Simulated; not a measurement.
The reference is CdSe in the zinc blende structure (space group F-43m, No. 216; a = 6.0820 Å).

Structures relaxed with Kohn–Sham DFT with the PBEsol functional, run with PAW and 420 eV plane waves, without spin-orbit coupling, earlier PAW set.

Base:

Simulated powder pattern, Cu Kα, λ = 1.54184 Å (kinematic, ideal powder, no thermal factors, no anomalous dispersion; the 10 strongest lines at most, above 2 %, up to 2θ = 90°):

| 2θ (°) | I/Imax (%) | hkl |
|---|---|---|
| 25.36 | 100 | (111) |
| 29.37 | 3.2 | (200) |
| 42.02 | 74 | (220) |
| 49.72 | 46 | (311) |
| 60.93 | 12 | (400) |
| 67.08 | 18 | (331) |
| 76.77 | 24 | (422) |
| 82.39 | 14 | (511) |

Now apply this change: the cell is scaled by 1.0409 in all directions, atoms relaxed at fixed cell.

Problem. How do the reflections move or split?

Solution. 
Simulated powder pattern, Cu Kα, λ = 1.54184 Å (kinematic, ideal powder, no thermal factors, no anomalous dispersion; the 10 strongest lines at most, above 2 %, up to 2θ = 90°):

```csv
2θ (°),I/Imax (%),hkl
24.35,100,(111)
28.19,3.2,(200)
40.29,75,(220)
47.64,47,(311)
58.30,12,(400)
64.12,19,(331)
73.25,25,(422)
78.51,14,(511)
87.08,8.0,(440)
```

The indices refer to the base's conventional cell; one index is shown for lines that coincide.

The cells carry an imposed strain or load. Stability against distortions was not tested.
